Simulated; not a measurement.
## By hand: energy of one form of CsPbBr3 over another

Consider the energy of one form of CsPbBr3 over another. The value is E(A) − E(B), in meV per atom.

A: CsPbBr3 (P1), 40 atoms in the cell; this is a structure built by hand that this text hasn't matched to a measured one. Conventional cell: a = 11.816 Å, b = 11.889 Å, c = 12.031 Å, α = 90.02°, β = 90.01°, γ = 90.16°.

B: CsPbBr3 (cubic perovskite, Pm-3m), 5 atoms in the cell; symmetry holds the atoms on their ideal sites, so the PbBr6 octahedra can't tilt, and at 0 K this form is no minimum of the energy. Conventional cell: a = 6.0016 Å, b = 6.0016 Å, c = 6.0016 Å, α = 90.00°, β = 90.00°, γ = 90.00°.

Method: PAW, neutral cells at 0 K with nuclei at rest, on structures from PBE. The program runs with its default PAW set. Larger cells are relaxed from a start prepared with the learned potential CHGNet, on a coarser mesh till forces fall under 0.03 eV/Å, which some starts already meet. A dispersion term (D3(BJ), or D4 for r2SCAN) was computed beside these levels and is taken off wherever the name lacks it. Spin-orbit coupling is left out.

Total energies of the cells in eV, at zero smearing width. They compare only within one column; the weights balance every element.

```csv
cell,atoms,weight,PBE
A: CsPbBr3 (P1),40,+1,-207466.73383
B: CsPbBr3 (cubic perovskite),5,−8,-25933.27589
```

PBE: (-207466.73383) − 8 × (-25933.27589) = -0.527 eV; dividing by 40 atoms gives -13 meV/atom.

What follows from the PBE value: Against the thermal energy at 300 K, k_BT = 25.9 meV, the difference of 13.2 meV per atom is 0.51 k_BT. To turn the order at 1000 K, where k_BT = 86.2 meV, the higher one would need 0.15 k_B per atom more entropy.
